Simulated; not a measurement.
## Response to strain in Lu

The parent structure is Lu in the hcp (Mg type) structure (space group P6_3/mmc, No. 194; a = 3.5062 Å, c = 5.4820 Å; relaxed with 0.1 eV smearing). Axes: x lies along a and z along c of the hexagonal cell.

Strains are applied to the cell and any free atomic positions relax.

Calculations: Kohn–Sham DFT with the PBE functional, run with PAW and 420 eV plane waves, without spin-orbit coupling.

Notes on the quantities. pressure: mean of the normal stresses, compression positive; energy relative to the base: free energy F.

```csv
case,volume per atom,pressure,energy relative to the base
base,29.18 Å³,0.0 GPa,0 meV/atom
uniaxial strain ε_xx = −3.00 %,28.31 Å³,1.5 GPa,+7.9 meV/atom
uniaxial strain ε_xx = −2.00 %,28.60 Å³,1.0 GPa,+3.4 meV/atom
uniaxial strain ε_xx = −1.50 %,28.74 Å³,0.7 GPa,+1.9 meV/atom
uniaxial strain ε_xx = −1.00 %,28.89 Å³,0.5 GPa,+0.8 meV/atom
uniaxial strain ε_xx = −0.50 %,29.04 Å³,0.2 GPa,+0.2 meV/atom
uniaxial strain ε_xx = +0.50 %,29.33 Å³,-0.2 GPa,+0.2 meV/atom
uniaxial strain ε_xx = +1.50 %,29.62 Å³,(withheld),(withheld)
uniaxial strain ε_xx = +2.00 %,29.76 Å³,-0.9 GPa,+3.1 meV/atom
uniaxial strain ε_xx = +2.50 %,29.91 Å³,-1.1 GPa,+4.8 meV/atom
```

**Question.** Some entries are withheld; estimate them.

**Answer.** 
- uniaxial strain ε_xx = +1.50 %, pressure: -0.7 GPa
- uniaxial strain ε_xx = +1.50 %, energy relative to the base: +1.8 meV/atom

Stability against distortions was not tested.
